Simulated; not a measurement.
Consider the following.

```xyz
2
Lattice="3.8574 0.0000 0.0000 0.0000 3.8574 0.0000 1.9287 -1.9287 2.9086" Properties=species:S:1:pos:R:3 pbc="T T T"
Te     1.9287     0.0000     1.4543
Be     0.0000     0.0000     0.0000
```

No spin polarisation.

Computed with PBE, PAW, 420 eV (no SOC). Settings: 10×10×10 k-points, 0.05 eV Fermi–Dirac smearing.

**Question.** Predict the in-plane stress, band gap and valence-band top at Γ.

**Answer.** 
* **Mean in-plane stress (compression positive)**: +4.5 GPa
* **Band gap**: 1.63 eV
* **Valence-band top at Γ (three highest levels, from the VBM)**: 0.00, 0.00, -0.40 eV

With Te present, leaving out spin-orbit coupling can change the band edges. The cells carry an imposed strain or load. Whether these cells are dynamically stable was not tested. The cell was made from BeTe in the zinc blende structure (space group F-43m, No. 216) by this change: biaxial strain −3.68 %, plane normal [001], relaxed out of plane.
